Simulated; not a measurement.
Take Mg3Sb2 (space group P-3m1, No. 164; a = 4.5959 Å, c = 7.2718 Å) as the base. Axes: x lies along a and z along c of the hexagonal cell.

Computed with PBE, no spin-orbit coupling, earlier PAW set.

Base values:

* **Band gap**: 0.15 eV
* **Hole mass**: 0.061 mₑ along c, 1.1 mₑ across (at Γ)

Now apply this change: uniaxial strain ε_zz = +0.90 %, all other strain components held at zero, atoms relaxed at fixed cell.

Problem. What does the calculation give for the band gap after the change?

Solution. The band gap rises by 0.04 eV, from 0.15 eV to 0.19 eV.

Problem. What happens to the energy relative to the base?

Solution. The energy rises by 0.5 meV/atom.

Problem. Predict the new stress.

Solution. The stress (xx, yy, zz, yz, xz, xy; compression positive) is (-0.18, -0.18, -0.67, 0.00, 0.00, 0.00) GPa.

Problem. Estimate the effect on the hole mass.

Solution. The hole mass becomes 0.060 mₑ along z, 1.2 mₑ across (at Γ) (base: 0.061 mₑ along c, 1.1 mₑ across (at Γ)).

With Sb present, leaving out spin-orbit coupling can change the band edges. Effective masses come from finite differences of ±0.01 Å⁻¹. Whether these cells are dynamically stable was not tested. The zero or small gap of Mg3Sb2 can change with the level of theory.
